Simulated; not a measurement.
Consider a 32-atom cell of (Ga,In)(As,Sb) started in the zinc blende structure, site fractions Ga 0.500, In 0.500, As 0.625, Sb 0.375, short-range order -0.08 among the nearest mixed sites of the first mixed sublattice (0 is random, a negative value favours unlike neighbours), space group P1 at the end. Its start, already relaxed with CHGNet:

```xyz
32
Lattice="-6.1458 6.1448 6.1457 6.1433 -6.1435 6.1420 6.1457 6.1434 -6.1444" Properties=species:S:1:pos:R:3 pbc="T T T"
Ga     6.0837     3.2163    -2.9392
In     6.0878     0.2631     0.0288
In     6.2779    -3.1472     3.1374
Ga     3.0828     6.1399    -3.0428
In    -0.1612    -0.0261     0.0445
Ga     3.1820     3.1632    -0.1178
Ga     2.9981    -0.0707     3.2341
In     6.1077     2.9995     2.9245
Ga     2.9032    -3.0794     6.0738
In     0.0354     6.1145    -0.1825
In    -0.1537     2.9025     3.1373
In     3.2999     6.1766     2.9878
Ga     0.0151    -0.0373     6.0989
In     3.1799     2.9450     6.3335
Ga    -3.0831     6.3065     3.0651
Ga    -2.9892     2.9831     6.0770
As     1.4656    -1.5290     4.6579
As     7.8743     1.5116     1.5686
As     1.7290     4.6092    -1.5885
As    -1.6127     1.3190     4.7100
Sb     1.7212     1.5488     1.4932
As     4.6832     4.6028     1.3139
As     4.5334     1.4920     4.5176
Sb    -4.5127     4.6172     4.5572
Sb    -1.7152     4.6241     1.4906
Sb     1.4664     7.8384     1.5677
Sb     1.5689     4.6102     4.6566
As     4.5360    -4.4748     4.7027
As     1.4707     1.3619     7.6473
As     4.5732     4.6246    -4.3867
As     4.5383     1.6732    -1.6431
Sb     4.5322    -1.5424     1.5936
```

The mixing enthalpy is taken against the end members in the zinc blende type, relaxed in the same cell and mesh, weighted by the products of the site fractions.

These are PBE (plane waves to 420 eV, PAW) values and carry that method's errors. No spin–orbit coupling; with elements this heavy it can move edges by tenths of an eV. Its k-point mesh 3×3×3, Fermi–Dirac width 0.01 eV.

| end member | weight | volume per atom (Å³) | PBE gap (eV) |
|---|---|---|---|
| GaAs | 0.312 | 23.70 | 0.16 |
| GaSb | 0.188 | 30.08 | 0.00 |
| InAs | 0.312 | 29.65 | 0.00 |
| InSb | 0.188 | 36.43 | 0.00 |

Task: Predict the alloy's volume, bond lengths, mixing enthalpy and gap.

Result: volume per atom: 28.88 Å³
As–Ga bonds (within 1.22 times the sum of covalent radii): 2.539 Å on average, from 2.497 to 2.596 (22)
As–In bonds (within 1.22 times the sum of covalent radii): 2.681 Å on average, from 2.652 to 2.709 (18)
In–Sb bonds (within 1.22 times the sum of covalent radii): 2.816 Å on average, from 2.794 to 2.833 (14)
Ga–Sb bonds (within 1.22 times the sum of covalent radii): 2.684 Å on average, from 2.651 to 2.739 (10)
mixing enthalpy per site of the first mixed sublattice: 69 meV
departure of the mean lattice parameter from Vegard's line: under 0.15 %, inside the noise of the relaxations
PBE gap over the mesh and listed points off it: 0.06 eV. This isn't a reliable gap of the random alloy: PBE puts the s-like conduction level of InAs and InSb below the top p-like levels, which closes their gaps, and the low symmetry of a small disordered cell can by itself split such touching levels.
